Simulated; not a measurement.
All values below come from PBE (plane waves to 420 eV, PAW).

Electrostatic potential energy of an electron, averaged over planes parallel to the surface, in eV from the highest filled level, for the (111) surface of beta Ga2O3 in its 1x1 cell (cut with top plane 3 O, bottom plane 3 O), relaxed from an ideal cut (the real face may reconstruct), the three outermost O of each face within 0.07 Å of height in the ideal cut (one of several cuts of this face), with 6 O a cell over the bulk's ratio, from a spin-polarised start (in the relaxation 2 Ga–O, 2 O–O bonds formed; 8 Ga–O bonds broke; O2 came loose; O2 came loose; like top atoms buckled by 2.2 Å):

(z (Å), V (eV)): (1.75, 7.14); (2.04, 7.14); (2.33, 7.14); (2.62, 7.14); (2.92, 7.14); (3.21, 7.14); (3.50, 7.14); (3.79, 7.14); (4.08, 7.14); (4.38, 7.14); (4.67, 7.13); (4.96, 7.11); (5.25, 7.04); (5.54, 6.79); (5.83, 5.96); (6.12, 5.30); (6.42, 5.14); (6.71, 5.07); (7.00, 5.24); (7.29, 5.64); (7.58, 6.35); (7.88, 6.31); (8.17, 5.36); (8.46, 4.43); (8.75, 3.01); (9.04, 0.26); (9.33, -3.16); (9.62, -5.09); (9.92, -5.20); (10.21, -5.50); (10.50, -5.47); (10.79, -3.16); (11.08, 0.49); (11.38, 2.01); (11.67, -0.52); (11.96, -3.79); (12.25, -5.34); (12.54, -4.79); (12.83, -4.79); (13.12, -5.53); (13.42, -4.23); (13.71, -0.99); (14.00, 1.47); (14.29, -0.99); (14.58, -4.23); (14.88, -5.53); (15.17, -4.79); (15.46, -4.79); (15.75, -5.34); (16.04, -3.78); (16.33, -0.52); (16.62, 2.01); (16.92, 0.48); (17.21, -3.17); (17.50, -5.47); (17.79, -5.50); (18.08, -5.20); (18.38, -5.09); (18.67, -3.16); (18.96, 0.27); (19.25, 3.01); (19.54, 4.43); (19.83, 5.36); (20.12, 6.31); (20.42, 6.37); (20.71, 5.65); (21.00, 5.24); (21.29, 5.06); (21.58, 5.13); (21.88, 5.30); (22.17, 5.96); (22.46, 6.79); (22.75, 7.04); (23.04, 7.11); (23.33, 7.13); (23.62, 7.14); (23.92, 7.14); (24.21, 7.14); (24.50, 7.14); (24.79, 7.14); (25.08, 7.14); (25.38, 7.14); (25.67, 7.14); (25.96, 7.14); (26.25, 7.14)

Slab: 46 atoms, Ga16O30, 11.7 Å thick at the start; k 4x4x1, smearing 0.025 eV, dipole-corrected; all atoms relaxed; no symmetry held; spin-polarised from one start with parallel moments (other orders not tried), ending with about 8.0 μB a cell; orders that need a larger cell were not tried, no spin-orbit, no U.

The vacuum level lies 7.14 eV above the highest filled level over the top face and 7.14 eV above it under the bottom face.
